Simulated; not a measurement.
Start from MgSe in the wurtzite structure (space group P6_3mc, No. 186; a = 4.2228 Å, c = 6.8153 Å; a cell from a computed database, its experimental status unchecked). Axes: x lies along a and z along c of the hexagonal cell.

Calculations: unnamed code, r2SCAN, PAW, cutoff 500 eV, spin-orbit coupling left out, earlier PAW set.

For the base:

- Valence-band top at Γ = 0.00, -0.07, -0.07 eV
- Width of the top valence band = 1.37 eV
- Pressure = 0.00 GPa
- Shortest interatomic distance = 4.865 bohr

It is then changed as follows: uniaxial strain ε_zz = −0.65 %, all other strain components held at zero; the atoms relax in the strained cell.

How does this affect the valence-band top at Γ, width of the top valence band, pressure and shortest interatomic distance?

The valence-band top at Γ (three highest levels, from the VBM) changes from 0.00, -0.07, -0.07 eV to 0.00, -0.11, -0.11 eV; the width of the top valence band goes up by 0.03 eV (1.37 eV → 1.40 eV); the pressure (mean of the normal stresses, compression positive) goes from zero to 0.32 GPa; the shortest interatomic distance decreases by 0.009 bohr, from 4.865 bohr to 4.856 bohr.

The levels and masses belong to the bands next to the band gap. Whether these cells are dynamically stable was not tested. This is not the structure that MgSe has at room temperature and ambient pressure.
